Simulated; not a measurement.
# A constructed model of the (111)A surface of zinc-blende GaSb, Ga-terminated, 2x2 Mg adatom at H3 (bottom of the slab: 3 H on 4 bottom sites)

These are PBE (plane waves to 420 eV, PAW) values and carry that method's errors.

Set-up: 36 atoms, 14.4 Å thick at the start with caps and adatoms; mesh 3x3x1; 0.025 eV smearing; dipole correction on; 8 atoms held, the rest relaxed; start symmetry kept, larger cells not searched; spin-polarised, no spin-orbit, no U. The slab shows no gap over 0.04 eV on its mesh. The starting moment vanished. In PBE it is, or lies within 0.01 eV a 1x1 cell of, the lowest of the 2 structures of its composition computed so far; subsurface sites and larger cells were not tried.

The work function of the top face is 4.08 eV and the energy released by relaxation is 1.26 eV. The cost is very roughly 90 core-minutes.
